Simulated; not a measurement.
zinc blende GaAs, (001) cell, strained to InP +3.0% (held in plane at the lattice of InP strained by +3 %): strain +6.85 and +6.85 % in plane, -6.07 % along the normal after relaxing.

```xyz
4
Lattice="4.3412 0.0000 0.0000 0.0000 4.3412 0.0000 0.0000 0.0000 5.3966" Properties=species:S:1:pos:R:3 pbc="T T T"
Ga     0.0000     0.0000     0.0000
As     2.1706     0.0000     1.3492
Ga     2.1706     2.1706     2.6983
As     0.0000     2.1706     4.0475
```

Levels used, each named beside its values: PBE (plane waves to 420 eV, PAW); r2SCAN (plane waves to 500 eV, PAW); PBE with spin-orbit coupling (plane waves to 420 eV, PAW); HSE06 (plane waves to 420 eV, PAW); HSE06 with spin-orbit coupling (plane waves to 420 eV, PAW). Geometries and values that name no level are of the first. Values not marked SOC have no spin–orbit coupling; PBE gaps are too small against experiment. Its k-point mesh 7×7×6, Fermi–Dirac width 0.01 eV. HSE06 ran on meshes of its own (5×5×4, 4×4×3); its edges and gaps are taken over the mesh and over extra points off it, mostly where PBE has its edges.

All levels ran on one geometry.

```json
[
 {"level": "PBE", "mesh": "7×7×6", "gap (eV)": "under 0.05", "valence edge over the mean potential (eV)": "–", "conduction edge (eV)": "–"},
 {"level": "r2SCAN", "mesh": "7×7×6", "gap (eV)": "under 0.05", "valence edge over the mean potential (eV)": "–", "conduction edge (eV)": "–"},
 {"level": "HSE06", "mesh": "5×5×4", "gap (eV)": "?", "valence edge over the mean potential (eV)": "–", "conduction edge (eV)": "–"},
 {"level": "PBE+SOC", "mesh": "7×7×6", "gap (eV)": "under 0.05", "valence edge over the mean potential (eV)": "–", "conduction edge (eV)": "–"},
 {"level": "HSE06+SOC", "mesh": "4×4×3", "gap (eV)": "?", "valence edge over the mean potential (eV)": "–", "conduction edge (eV)": "–"}
]
```

### Question
Fill in the missing entries.

### Answer

- HSE06, gap (eV): 0.06
- HSE06+SOC, gap (eV): 0.06
